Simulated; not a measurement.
**PtAl2: energy against volume**

PtAl2 (fluorite, Fm-3m, 17.086 Å³/atom at rest, cube axes along x, y and z) under an equal strain ε along all three axes. PBEsol in a plane-wave DFT program (PAW, default set), 420 eV, 17×17×17 Γ-centred mesh, Fermi-Dirac smearing 0.10 eV; ions are relaxed within the symmetry of each cell.

Here V stands for volume and E for E less E0.

```csv
volume (Å³/atom),E less E0 (meV/atom),pressure (GPa)
15.594,?,?
16.081,28.27,9.60
16.329,15.58,6.95
16.579,6.76,4.47
16.831,1.63,2.16
17.086,0.00,0.00
17.344,1.71,-2.01
17.604,6.58,-3.88
17.867,14.45,-5.61
18.132,25.17,-7.22
```

Q: Fit E against V with the third-order Birch-Murnaghan form, a cubic in V^(-2/3), and predict the withheld value at V = 15.594.

A: With u = V^(-2/3) - 0.151, the rows have u = 0.005961, 0.004368, 0.002802, 0.001263, -0.000256, -0.001755, -0.003228, -0.004682, -0.006111. Least squares gives E = 0.044 + 335.4·u + 733065·u² + 870267·u³. Residuals (row less fit): -0.006, 0.012, 0.002, -0.009, -0.006, 0.001, 0.009, -0.004, -0.002; standard error 0.009 (degrees of freedom: 5). Its minimum lies at u = -0.000229, so V0 = (0.150771)^(-3/2) = 17.08. There d²E/du² = 1465000 and d³E/du³ = 5222000, so B0 = (4/9) × 17.08^(-7/3) × 1465000 × 0.160218 = 139 GPa (the last factor turns the table's units into GPa). At the withheld row, u = 0.009212, so E = 0.044 + 335.4 × 0.009212 + 733065 × 0.009212² + 870267 × 0.009212³ = 66.023 meV/atom. The calculation gives 66.06 meV/atom, 0.037 meV/atom above the prediction (0.1 % of the range of E in the table). The row lies outside the fitted rows, so this is an extrapolation. From the scatter of the fitted rows alone, a prediction at this place has a standard error of 0.043 meV/atom, so the miss is 0.9 times that.

In a metal these values are sensitive to mesh and smearing; energies are taken to zero smearing, stresses follow the free energy. Other structures, which can take over under pressure, weren't tried. Rows are the converged runs of the series near zero and its far end; series whose fitted rows scatter by over a few per cent of the range, as at a crossing or softening among them, aren't shown in this form.
